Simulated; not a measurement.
# Fermi-surface data of Ag (R-3m)

Data:

```yaml
crystal:
  lattice:
    - [0.02860, 2.04654, 2.04654]
    - [2.04654, 0.02860, 2.04654]
    - [2.04654, 2.04654, 0.02860]
  atoms:
    - { symbol: Ag, position: [0.00000, 0.00000, 0.00000] }
```

All values below come from PBEsol, rigid bands (plane waves, PAW, scalar-relativistic). Condition of this run: uniaxial stress along [111] of -2 GPa (compression positive) (the target of the relaxation). Geometry: cell and atoms relaxed with PBEsol, then loaded as said.

```
Quantity                                                           Value
------------------------------------  ----------------------------------
density of states at the Fermi level  0.264 states/(eV·cell), both spins
bare Sommerfeld coefficient                    0.62 mJ/(mol of atoms·K²)
Drude plasma energy                                               9.2 eV
root-mean-square Fermi velocity                                1.4e6 m/s
resistivity times τ                                     5.8 ×10⁻²² Ω·m·s
resistivity times mean free path                         8.4 ×10⁻¹⁶ Ω·m²
```

A metal at this level (no band gap); rigid bands, thermally averaged at 300 K, both spins. Spin-orbit coupling is left out. τ is one relaxation time for all states; the product of resistivity and mean free path takes one path for all states instead.
